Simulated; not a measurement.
## By hand: formation energy of ZrRh (CsCl type, Pm-3m) from the elements

This concerns the formation energy of ZrRh (CsCl type, Pm-3m) from the elements. Reaction: Zr (hcp) + Rh (fcc) → ZrRh (CsCl type). A negative value means that the right-hand side lies lower. The value is per atom of the solid.

ZrRh (CsCl type, Pm-3m), 2 atoms in the cell; this is a cell whose start was taken from, or built on, an entry of a structure database, and that this text hasn't matched to a measured one; spin state with PBE: run without spin. Conventional cell: a = b = c = 3.296 Å, α = β = γ = 90.00°.

The program with PAW potentials; structures come from PBE relaxations, nuclei static, no net charge. The program runs with its PAW set soft_1. A dispersion term (D3(BJ), or D4 for r2SCAN) was computed beside these levels and is taken off wherever the name lacks it. Space groups of crystals are read within 0.01 Å.

Total energies of the cells in eV, at zero smearing width. They compare only within one column; the weights balance every element.

```tsv
cell	atoms	weight	PBE
ZrRh (CsCl type)	2	+2	-10588.31377
Zr (hcp)	2	−1	-8367.72066
Rh (fcc)	1	−2	-6402.93584
```

PBE: 2 × (-10588.31377) − (-8367.72066) − 2 × (-6402.93584) = -3.035 eV; dividing by 4 atoms gives -0.76 eV/atom.

What follows from the PBE value: A formula unit of ZrRh has 2 atoms, so it forms with -0.7588 × 2 = -1.518 eV, or -146.5 kJ/mol at 96.485 kJ/mol per eV.
